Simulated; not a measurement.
Native point defects in CoAl (Pm-3m), Co-rich limit (Δμ(Al) = -1.18 eV, Δμ(Co) = 0.00 eV), neutral cells.

These are PBE, PAW (plane waves to 420 eV) values and carry that method's errors. Details: 54-site cell; 4×4×4 shifted k-points; no Hubbard U; defect cells run only in a nonmagnetic state, though Co on the Al site can carry a moment, which would lower its energy; energies good to tenths of an eV; the relaxation kept the symmetry of the starting site.

| defect | charge | E_f (eV) |
|---|---|---|
| Al vacancy | 0 | 1.86 |
| Co interstitial | 0 | 6.16 |
| Co on the Al site | 0 | 0.88 |
| Co vacancy | 0 | 1.28 |

In order: Co on the Al site: 0.88 eV; Co vacancy: 1.28 eV; Al vacancy: 1.86 eV; Co interstitial: 6.16 eV. Not listed: Al on the Co site. The cheapest of those listed is Co on the Al site.
